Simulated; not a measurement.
```
CELL_PARAMETERS angstrom
     -6.65163     6.63860     6.64633
      6.65112    -6.64231     6.64953
      6.65360     6.64428    -6.65004
ATOMIC_POSITIONS crystal
  In 0.99473 0.25394 0.75207
  In 0.99201 0.49568 0.49503
  In 0.00439 0.74077 0.24430
  In 0.24695 0.99766 0.75411
  In 0.00985 0.00587 0.00581
  Cd 0.24309 0.24724 0.49326
  Cd 0.25112 0.49367 0.24979
  In 0.50180 0.75585 0.74528
  In 0.24279 0.74379 0.99144
  Cd 0.51113 0.99869 0.51283
  In 0.49728 0.25833 0.24674
  Cd 0.75764 0.50190 0.75395
  In 0.48539 0.49144 0.99283
  In 0.74674 0.74710 0.51103
  In 0.75932 0.01422 0.25193
  In 0.75652 0.25372 0.99856
  Sb 0.24675 0.50170 0.00423
  Sb 0.24813 0.74623 0.74505
  Te 0.24982 0.99811 0.50164
  Sb 0.50346 0.24887 0.99571
  Sb 0.25221 0.25114 0.25405
  Te 0.50114 0.50194 0.75070
  Sb 0.49358 0.74308 0.49174
  Sb 0.75319 0.00052 0.99792
  Te 0.49933 0.00018 0.24930
  Sb 0.74715 0.25338 0.74970
  Sb 0.74795 0.49730 0.50210
  Sb 0.99965 0.75280 0.99954
  Te 0.74886 0.75122 0.25018
  Sb 0.99938 0.00331 0.75021
  Sb 0.00381 0.25365 0.50670
  Sb 0.00484 0.49669 0.25227
```

The mixing enthalpy is taken against the end members in the zinc blende type, relaxed in the same cell and mesh.

The numbers are results of PBE (plane waves to 420 eV, PAW), not measurements. Spin–orbit coupling is left out; with elements this heavy it can move edges by tenths of an eV. Its k-point mesh 3×3×3, Fermi–Dirac width 0.01 eV.

Q: Give the composition and order of this alloy cell, and its volume, bond lengths, mixing enthalpy and gap.

A: A 32-atom cell of (In,Cd)(Sb,Te) started in the zinc blende structure, site fractions In 0.750, Cd 0.250, Sb 0.750, Te 0.250, short-range order -0.06 among the nearest mixed sites of the first mixed sublattice (0 is random, a negative value favours unlike neighbours), space group P1 at the end.
| Item | Value |
|---|---|
| volume per atom | 36.71 Å³ |
| In–Sb bonds (within 1.22 times the sum of covalent radii) | 2.863 Å on average, from 2.824 to 2.904 (37) |
| In–Te bonds (within 1.22 times the sum of covalent radii) | 2.961 Å on average, from 2.893 to 3.028 (11) |
| Cd–Sb bonds (within 1.22 times the sum of covalent radii) | 2.824 Å on average, from 2.799 to 2.856 (11) |
| Cd–Te bonds (within 1.22 times the sum of covalent radii) | 2.957 Å on average, from 2.928 to 2.999 (5) |
| mixing enthalpy per site of the first mixed sublattice | 72 meV |
| departure of the mean lattice parameter from Vegard's line | +0.3 % |
| PBE gap over the mesh and listed points off it | closed or nearly so |
